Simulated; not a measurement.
**CdIn2Te4: stress against strain**

CdIn2Te4 (I-4, 34.475 Å³/atom and stress up to 0.01 GPa in the relaxed cell, c along z) under a strain ε along a (axis x), the other axes held. PBEsol in a plane-wave DFT program (PAW, default set), 420 eV, 8×8×8 Γ-centred mesh, Fermi-Dirac smearing 0.05 eV; ions are relaxed, or left where forces stay under 0.02 eV/Å, within the symmetry of each cell. Stress is positive for a compressed cell.

Here s stands for strain and y for stress xx.

```
strain (%)  stress xx (GPa)
----------  ---------------
-1.50                  0.57
-0.75                  0.28
0.00                   0.00
0.75                  -0.27
1.50                  -0.53
3.00                      ?
```

Fit y of the 5 rows that show it with a straight line. Means: s 0, y 0.010. About the means, the sum of products is -2.0625 and the sum of squares of s is 5.6250; the slope is their ratio. Least squares gives y = 0.010 - 0.3667·s. Residuals (row less fit): 0.010, -0.005, -0.010, -0.005, 0.010; standard error 0.011 (degrees of freedom: 3). The slope gives the elastic constant C11 = 36.7 ± 0.5 GPa (± standard error of the fit, which holds the terms cut off).

Q: What does the fit predict for y at s = 3.00, and how far is the calculated value from it?

A: y = 0.010 - 0.3667 × 3.00 = -1.090 GPa. The calculation gives -1.02 GPa, 0.070 GPa above the prediction (4.4 % of the range of y in the table). The row lies outside the fitted rows, so this is an extrapolation. From the scatter of the fitted rows alone, a prediction at this place has a standard error of 0.018 GPa, so the miss is 3.9 times that.

A polynomial of degree 2 through the 8 other runs of the series gives -1.03 there, so most of the miss is curvature that the fit leaves out. The start is a measured cell from the literature; how it stands against other phases or cation orders wasn't checked. Spin-orbit coupling is left out, which can shift these values for the heavy elements here. Rows are the converged runs of the series near zero and its far end; series whose fitted rows scatter by over a few per cent of the range, as at a crossing or softening among them, aren't shown in this form, nor equations of state whose B0' disagrees with the runs' pressures. Most that stay on the fit to the last digits aren't either.
